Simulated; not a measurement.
A structure of (Ga,Al)2O3 alloy cell AlGa3O6 (beta-gallia start) off equilibrium:

```
CELL_PARAMETERS angstrom
      0.00029    -6.08740     0.00005
     11.96366    -0.00054    -2.93554
     -0.00160    -0.00005     5.82619
ATOMIC_POSITIONS crystal
  Ga 0.99769 0.09210 0.79781
  Al 0.50187 0.09443 0.79722
  Ga 0.25280 0.58827 0.79328
  Ga 0.74768 0.58772 0.79338
  Ga 0.99728 0.91228 0.20726
  Ga 0.50258 0.91181 0.20600
  Al 0.25273 0.40673 0.20214
  Ga 0.74749 0.40654 0.20387
  Ga 0.00093 0.65404 0.31371
  Ga 0.49909 0.65593 0.31506
  Ga 0.25198 0.16023 0.30773
  Al 0.74780 0.16064 0.32042
  Ga 0.00139 0.34039 0.69354
  Al 0.49978 0.33890 0.67902
  Ga 0.25061 0.84568 0.68689
  Ga 0.74953 0.84428 0.68422
  O  0.99041 0.16624 0.11456
  O  0.51006 0.16035 0.10613
  O  0.24969 0.66355 0.10769
  O  0.75027 0.66146 0.10859
  O  0.99921 0.83913 0.89151
  O  0.50073 0.83591 0.89195
  O  0.26044 0.33746 0.89394
  O  0.74056 0.33642 0.88559
  O  0.99218 0.17419 0.56074
  O  0.50639 0.17549 0.57312
  O  0.24952 0.67200 0.56227
  O  0.75043 0.67030 0.56045
  O  0.99939 0.82947 0.43928
  O  0.50048 0.82831 0.43783
  O  0.26159 0.32760 0.43076
  O  0.73806 0.32227 0.43468
  O  0.00818 0.48860 0.24925
  O  0.49159 0.49211 0.25326
  O  0.25024 0.99879 0.25813
  O  0.74967 0.00330 0.26089
  O  0.00057 0.50100 0.74100
  O  0.49995 0.49697 0.73981
  O  0.25860 0.01088 0.75097
  O  0.74057 0.00825 0.74603
```

Computed with PBE (plane waves to 420 eV, PAW). Scalar-relativistic, without spin–orbit coupling. Its k-point mesh 4×2×4, Fermi–Dirac width 0.01 eV.

Question: What forces act on the atoms (eV/Å, in the order given), and what is the pressure?

Answer: 
```tsv
atom	Fx	Fy	Fz
Ga1	0.012	0.041	-0.060
Al2	0.053	-0.027	0.021
Ga3	-0.262	0.047	-0.027
Ga4	-0.273	-0.046	-0.021
Ga5	0.255	-0.081	0.026
Ga6	0.284	0.072	0.018
Al7	-0.046	-0.028	-0.022
Ga8	-0.042	0.031	0.041
Ga9	0.061	0.003	0.038
Ga10	-0.012	-0.003	-0.008
Ga11	0.087	-0.049	0.122
Al12	0.075	0.083	-0.027
Ga13	-0.150	0.002	-0.119
Al14	-0.070	0.021	0.025
Ga15	-0.047	-0.002	-0.038
Ga16	-0.010	0.014	-0.008
O17	0.061	0.031	0.027
O18	-0.026	-0.006	-0.048
O19	0.103	-0.006	0.018
O20	0.091	0.003	0.023
O21	-0.076	0.006	-0.008
O22	-0.115	-0.010	-0.016
O23	-0.016	0.018	0.030
O24	-0.016	-0.009	-0.008
O25	0.060	-0.062	0.008
O26	-0.042	0.020	0.011
O27	0.199	0.002	0.010
O28	0.182	-0.005	0.016
O29	-0.217	-0.004	0.004
O30	-0.174	0.002	-0.024
O31	0.006	0.062	0.004
O32	0.025	-0.086	0.014
O33	-0.050	-0.039	0.035
O34	0.039	0.023	0.027
O35	-0.171	0.027	0.048
O36	-0.165	-0.025	0.031
O37	0.177	0.012	-0.059
O38	0.155	-0.009	-0.041
O39	0.052	-0.034	-0.036
O40	0.004	0.011	-0.027
```

Pressure: 0.37 GPa.
